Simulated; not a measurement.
zinc blende GaN, (001) cell, strained to AlN -2.0% (GaN held in this type, which need not be the stable form; held in plane at the lattice of AlN strained by -2 %): strain -5.13 and -5.13 % in plane, +5.01 % along the normal after relaxing.

```
CELL_PARAMETERS angstrom
      3.05120     0.00000     0.00000
      0.00000     3.05120     0.00000
      0.00000     0.00000     4.77628
ATOMIC_POSITIONS crystal
  Ga 0.00000 0.00000 0.00000
  N  0.50000 0.00000 0.25000
  Ga 0.50000 0.50000 0.50000
  N  0.00000 0.50000 0.75000
```

Methods: PBE (plane waves to 420 eV, PAW); r2SCAN (plane waves to 500 eV, PAW); PBE with spin-orbit coupling (plane waves to 420 eV, PAW); HSE06 (plane waves to 420 eV, PAW); HSE06 with spin-orbit coupling (plane waves to 420 eV, PAW). Geometries and values that name no level are of the first. Values not marked SOC have no spin–orbit coupling; PBE gaps are too small against experiment. Its k-point mesh 10×10×7, Fermi–Dirac width 0.01 eV. HSE06 ran on meshes of its own (7×7×4, 6×6×4); its edges and gaps are taken over the mesh and over extra points off it, mostly where PBE has its edges.

All levels ran on one geometry.

```csv
level,mesh,gap (eV),valence edge over the mean potential (eV),conduction edge (eV)
PBE,10×10×7,1.67,4.86,6.53
r2SCAN,10×10×7,2.09,4.58,6.67
HSE06,7×7×4,[?],[?],[?]
PBE+SOC,10×10×7,1.67,4.86,6.53
HSE06+SOC,6×6×4,[?],[?],[?]
```

Q: Fill in the missing entries.

A: 
- HSE06, gap (eV): 2.93
- HSE06, valence edge over the mean potential (eV): 4.02
- HSE06, conduction edge (eV): 6.95
- HSE06+SOC, gap (eV): 2.93
- HSE06+SOC, valence edge over the mean potential (eV): 4.02
- HSE06+SOC, conduction edge (eV): 6.95
